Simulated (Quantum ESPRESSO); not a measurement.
Worked example: zone-centre phonon calculation of NbH (I4/mmm, 2 atoms in the cell) in Quantum ESPRESSO.

Method of the run: LDA (PW92), PseudoDojo standard norm-conserving (LDA) pseudopotentials (plane waves; Quantum ESPRESSO 7.5).

```
NbH
1.0
   -1.59893     1.59893     1.97438
    1.59893    -1.59893     1.97438
    1.59893     1.59893    -1.97438
Nb H
1 1
Direct
  0.00000   0.00000   0.00000
  0.50000   0.50000   0.00000
```

Reference input (self-consistent single point, DFT, LDA (PW92), plane waves, PseudoDojo standard norm-conserving (LDA) pseudopotentials): ecutwfc = 85 Ry; occupations = smearing; smearing = fd; degauss = 0.0073499 Ry; potentials = {Nb: Nb.upf, H: H.upf}; K_POINTS = automatic 10 10 10 0 0 0; conv_thr = 1e-09 Ry; mixing_beta = 0.7. This run's input differs from it in these lines:

```diff
@@ -32,3 +32,3 @@
 K_POINTS automatic
-10 10 10  0 0 0
+9 9 9  0 0 0
```

Step 2 (ph.x):

```fortran
phonons at the zone centre
&inputph
 prefix = 'run',
 outdir = './out',
 tr2_ph = 1.0d-14,
 fildyn = 'dyn.G',
/
0.0 0.0 0.0
```

Step 3 (dynmat.x):

```fortran
&input
 fildyn = 'dyn.G',
 asr = 'crystal',
/
```

The program printed (abridged):

Output of step 1:

```
     Self-consistent Calculation

     iteration #  1     ecut=    85.00 Ry     beta= 0.70

     total energy              =    -125.82710624 Ry
     estimated scf accuracy    <       0.15716865 Ry

     iteration #  2     ecut=    85.00 Ry     beta= 0.70

     total energy              =    -125.86728867 Ry
     estimated scf accuracy    <       0.01644363 Ry

     iteration #  3     ecut=    85.00 Ry     beta= 0.70

     total energy              =    -125.87071781 Ry
     estimated scf accuracy    <       0.00020708 Ry

     iteration #  4     ecut=    85.00 Ry     beta= 0.70

     total energy              =    -125.87073860 Ry
     estimated scf accuracy    <       0.00000212 Ry

     iteration #  5     ecut=    85.00 Ry     beta= 0.70

     total energy              =    -125.87073943 Ry
     estimated scf accuracy    <       0.00000002 Ry

     iteration #  6     ecut=    85.00 Ry     beta= 0.70
     End of self-consistent calculation

     the Fermi energy is    17.0921 ev

!    total energy              =    -125.87073944 Ry
     estimated scf accuracy    <          9.5E-10 Ry
     smearing contrib. (-TS)   =      -0.00246388 Ry
     internal energy E=F+TS    =    -125.86827556 Ry

     convergence has been achieved in   6 iterations

     Forces acting on atoms (cartesian axes, Ry/au):

     atom    1 type  1   force =     0.00000000   -0.00000000    0.00000000
     atom    2 type  2   force =     0.00000000    0.00000000    0.00000000

     Total force =     0.000000     Total SCF correction =     0.000000

          total   stress  (Ry/bohr**3)                   (kbar)     P=      -80.04
  -0.00052378   0.00000000   0.00000000          -77.05        0.00        0.00
   0.00000000  -0.00052378   0.00000000            0.00      -77.05        0.00
  -0.00000000  -0.00000000  -0.00058475           -0.00       -0.00      -86.02

   JOB DONE.
```

Output of step 2:

```
     Reading xml data from directory:

     ./out/run.save/

     G-vector sticks info
     --------------------
     sticks:   dense  smooth     PW     G-vecs:    dense   smooth      PW
     Sum         865     865    269                14437    14437    2437

     Reading collected, re-writing distributed wavefunctions in ./out/

     Number and degeneracy of irreps per q-point
       N         xq(1)         xq(2)         xq(3)   N irreps
       1   0.000000000   0.000000000   0.000000000       4
        1   1   2   2

     Calculation of q =    0.0000000   0.0000000   0.0000000

     phonons at the zone centre

     bravais-lattice index     =            0
     lattice parameter (alat)  =       5.6727  a.u.
     unit-cell volume          =     136.2529 (a.u.)^3
   [... lines left out ...]

     ./H.upf
     Pseudo is Norm-conserving, Zval =  1.0
     Using radial grid of 1180 points,  3 beta functions with:

     Mode symmetry, D_4h(4/mmm) point group:

     Atomic displacements:
     There are    4 irreducible representations

     Representation     1      1 modes -  To be done

     Representation     2      1 modes -  To be done

     Representation     3      2 modes -  To be done

     Representation     4      2 modes -  To be done

     Alpha used in Ewald sum =   2.8000
     Representation #   1 mode #   1

     Self-consistent Calculation

      iter #   1   av.it.:   6.9
      thresh= 1.000E-02 alpha_mix =  0.700 |ddv_scf|^2 =  1.938E-05

      iter #   2   av.it.:   9.5
      thresh= 4.402E-04 alpha_mix =  0.700 |ddv_scf|^2 =  1.172E-06

   [... 3 blocks of this kind left out ...]

      iter #   6   av.it.:   9.9
      thresh= 5.491E-08 alpha_mix =  0.700 |ddv_scf|^2 =  5.517E-16
     End of self-consistent calculation

     Convergence has been achieved

     Representation #   2 mode #   2

   [... 2 blocks of this kind left out ...]

     Self-consistent Calculation

      iter #   1   av.it.:   3.7
      thresh= 1.000E-02 alpha_mix =  0.700 |ddv_scf|^2 =  2.110E-08

      iter #   2   av.it.:  10.6
      thresh= 1.453E-05 alpha_mix =  0.700 |ddv_scf|^2 =  2.642E-10

   [... 2 blocks of this kind left out ...]

      iter #   5   av.it.:  10.7
      thresh= 4.560E-08 alpha_mix =  0.700 |ddv_scf|^2 =  7.132E-16

     End of self-consistent calculation

     Convergence has been achieved

     Number of q in the star =    1
     List of q in the star:
          1   0.000000000   0.000000000   0.000000000

     Diagonalizing the dynamical matrix

     q = (    0.000000000   0.000000000   0.000000000 )

   [... lines left out ...]
     freq (    5) =       0.302549 [THz] =      10.091936 [cm-1]
     freq (    6) =      46.914049 [THz] =    1564.884223 [cm-1]
 **************************************************************************

     Mode symmetry, D_4h(4/mmm) point group:

     freq (   1-   2) =       -140.7  [cm-1]   --> E_u  X_5' M_5'  I
     freq (   3-   4) =          9.9  [cm-1]   --> E_u  X_5' M_5'  I
     freq (   5-   5) =         10.1  [cm-1]   --> A_2u X_4' M_4'  I
     freq (   6-   6) =       1564.9  [cm-1]   --> A_2u X_4' M_4'  I
   JOB DONE.
```

Output of step 3:

```
     diagonalizing the dynamical matrix ...

 q =      0.00000000     0.00000000     0.00000000
 **************************************************************************
     freq (    1) =      -4.184942 [THz] =    -139.594648 [cm-1]
 ( -0.010849   0.000000     0.000000   0.000000     0.000000   0.000000   )
 (  0.999941   0.000000     0.000000   0.000000     0.000000   0.000000   )
     freq (    2) =      -4.184942 [THz] =    -139.594648 [cm-1]
 (  0.000000   0.000000    -0.010849   0.000000     0.000000   0.000000   )
 (  0.000000   0.000000     0.999941   0.000000     0.000000   0.000000   )
     freq (    3) =      -0.000000 [THz] =      -0.000003 [cm-1]
 (  0.000000   0.000000     0.000000   0.000000    -0.707107   0.000000   )
 (  0.000000   0.000000     0.000000   0.000000    -0.707107   0.000000   )
     freq (    4) =      -0.000000 [THz] =      -0.000000 [cm-1]
 (  0.707107   0.000000     0.000000   0.000000     0.000000   0.000000   )
 (  0.707107   0.000000     0.000000   0.000000     0.000000   0.000000   )
     freq (    5) =      -0.000000 [THz] =      -0.000000 [cm-1]
 (  0.000000   0.000000    -0.707107   0.000000     0.000000   0.000000   )
 (  0.000000   0.000000
     Polarizability (A^3 units)
     multiply by 1.000000 for Clausius-Mossotti correction
         0.000000    0.000000    0.000000
         0.000000    0.000000    0.000000
         0.000000    0.000000    0.000000

     IR activities are in (D/A)^2/amu units

# mode   [cm-1]    [THz]      IR
    1   -139.59   -4.1849    0.0000
    2   -139.59   -4.1849    0.0000
    3     -0.00   -0.0000    0.0000
    4     -0.00   -0.0000    0.0000
    5     -0.00   -0.0000    0.0000
    6   1564.88   46.9141    0.0000

   JOB DONE.
```

The run converged in 6 iterations. 

Summary of the result:
| Quantity | Result |
|---|---|
| Free energy E − TS | -1712.5587 eV |
| Fermi level (on the code's own zero) | 17.09 eV |
| Pressure | -8.00 GPa |
| Zone-centre frequencies (cm⁻¹; negative means imaginary) | -140, -140, 0, 0, 0, 1565 |

The starting cell comes from a database of computed structures (which also holds hypothetical and non-ambient phases and stackings), without a prior relaxation at this level. Its lattice was rescaled by up to half a per cent. Spin polarisation is off. With a pressure of about -8 GPa the cell is away from its equilibrium volume at this level. The pair of imaginary modes is hydrogen moving perpendicular to the c axis: at this cell and k-mesh the symmetric structure is a saddle point, not a minimum. The zeros in the IR column don't mean that the modes are inactive by symmetry: no Born charges were computed.
